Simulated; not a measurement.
**Pulling apart fcc Ir on a (311) plane**

A periodic column of 11 atoms of fcc Ir on a (311) plane, 12.8 Å high with a cross-section of 12.42 Å², is opened rigidly by δ between two planes (Ir and Ir) that lie 1.17 Å apart in the crystal; no atom relaxes. E is the energy per area over the closed crystal. It reaches 6.11 J/m² at δ = 3.5 Å and 6.173 J/m² at 7 Å, which is taken as W, the work of separation into unrelaxed faces. Rose's binding relation, made for metals, has E = W·[1 - (1 + t)·exp(-t)] with t = δ/λ, so each row gives a t, and t should be a line through zero in δ. At large t a small error in W moves t much: 1 % in W is about 0.05 at t = 3. All values below come from PBE (plane waves to 420 eV, PAW). All rows share a 16×9×4 k mesh and Fermi-Dirac smearing of 0.1 eV (energies taken to zero smearing), without spin polarisation or spin-orbit coupling.

| δ (Å) | t | E (J/m²) |
|---|---|---|
| 0.30 | 0.55 | 0.643 |
| 0.45 | 0.81 | 1.197 |
| 0.60 | 1.06 | 1.776 |
| 0.80 | 1.40 | 2.518 |
| 1.00 | 1.74 | 3.196 |
| 1.70 | ? | ? |

Q: Using a straight line, estimate the missing t at δ = 1.70 from the other rows, showing the fit.

A: With u = δ - 0.63, the rows have u = -0.33000, -0.18000, -0.03000, 0.17000, 0.37000. Means: u 0, t 1.112. About the means, the sum of products is 0.52270 and the sum of squares of u is 0.30800; the slope is their ratio. Least squares gives t = 1.112 + 1.697·u. Residuals (row less fit): -0.002, 0.003, -0.001, 0.000, 0.000; standard error 0.002 (degrees of freedom: 3). The slope gives λ = 0.59 Å, and the line's value at δ = 0 is 0.04, where the relation has zero. The relation's largest opening stress is W/(e·λ) = 6.173/(2.718 × 0.59) × 10 = 38 GPa; the steepest step between computed openings has 39 GPa. At the withheld row, u = 1.07000, so t = 1.112 + 1.697 × 1.07000 = 2.928. The calculation gives 3.00, 0.072 above the prediction (2.9 % of the range of t in the table). The row lies outside the fitted rows, so this is an extrapolation.

 Openings of 0.15, 1.3, 2.2 and 2.8 Å were run too and aren't shown. Only series are tabulated where E rises all the way to W of 0.6 J/m² or more and the shown t lie near a line through zero, so the table doesn't show how often the relation holds.

In energy, the predicted t means E = 6.173 × [1 - (1 + 2.93)·exp(-2.93)] = 4.88 J/m², against 4.94 J/m² from the run.

Each row is one calculation, so residuals can be the form's limits or numerical noise.
